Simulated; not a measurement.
A calculation on MoPt₂ (Immm, No. 71) returned equilibrium volume per atom 15.55 Å³/atom, cohesive energy 5.58 eV/atom.

Question: Which level of theory produced these numbers?
A) revPBE
B) LDA
C) r²SCAN-D4
D) r²SCAN

Answer: A, revPBE

The others give: LDA 14.61 Å³/atom, 7.86 eV/atom; r²SCAN 15.11 Å³/atom, 6.05 eV/atom; r²SCAN-D4 15.00 Å³/atom, 6.29 eV/atom.

Unless a cell is named, each level is at its own relaxed cell (LDA 14.61, r²SCAN 15.11, r²SCAN-D4 15.00, revPBE 15.55 Å³/atom).

Caveats: the relaxation could not lower the start's symmetry, so the cell can be a saddle point above a distorted one (LDA, r²SCAN, r²SCAN-D4, revPBE). The program's density-functional and Hartree–Fock values are scalar-relativistic unless marked +SOC, with PAW data made under PBE.
